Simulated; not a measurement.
**Harmonic thermodynamics of PbSe in the rock salt structure**

Per mole of formula units at the relaxed static volume; finite displacements on a 6×6×6 mesh, PBEsol density-functional theory (plane waves, PAW), k mesh 12×12×12, fermi-dirac smearing of 0.03 eV; sums on an interpolated 12×12×12 mesh. At this level the gap is small or closed, and a narrow smearing was used. Spin-orbit coupling is not included. Zero-point energy 2.96 kJ/mol.

| T (K) | F_vib (kJ/mol) | S (J/mol/K) | C_V (J/mol/K) |
|---|---|---|---|
| 100 | 0.69 | 49.6 | 43.8 |
| 150 | -2.28 | 68.1 | 47.0 |
| 200 | -6.04 | 81.8 | 48.2 |
| 250 | -10.41 | 92.6 | 48.8 |
| 300 | … | … | … |
| 400 | -26.16 | 115.7 | 49.4 |
| 600 | -51.44 | 135.8 | 49.7 |
| 800 | -80.10 | 150.1 | 49.8 |
| 1000 | -111.28 | 161.2 | 49.8 |

Complete the blanks.


- 300, F_vib (kJ/mol): -15.27
- 300, S (J/mol/K): 101.5
- 300, C_V (J/mol/K): 49.1

Whether this phase is the stable one at each condition was not tested.

The PAW data sets were generated under PBE and serve the other functionals too.

The program is an electronic-structure code.
